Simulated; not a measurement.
Surface energy of the (110) surface of orthorhombic SnSe in its 1x1 cell (cut with top plane Se + Sn, bottom plane Se + Sn), outermost plane spacing 0.10 Å in the ideal cut, worked from total energies, which count from the potentials' own zero.

Computed with PBE with D3(BJ) dispersion (plane waves to 420 eV, PAW).

Model: 24-atom slab, Se12Sn12, 10.8 Å thick at the start, 6x2x1 mesh, Fermi-Dirac 0.025 eV, dipole correction, all atoms relaxed; no symmetry held; no spin, no spin-orbit, no U.

| quantity | value |
|---|---|
| slab, Se12Sn12 | -137935.2435 eV |
| bulk cell, Se4Sn4, on the slab's in-plane mesh | -45979.5244 eV |
| area of one face | 53.610 Å² |

### Question
What surface energy follows, as the mean over the slab's two faces?

### Answer
the slab holds N = 3 bulk cells, so E(slab) − N·E(bulk) = 3.330 eV. Divided by 2A = 107.22 Å² this is 31.1 meV/Å², and with 1 eV/Å² = 16.02 J/m², γ = 0.50 J/m².
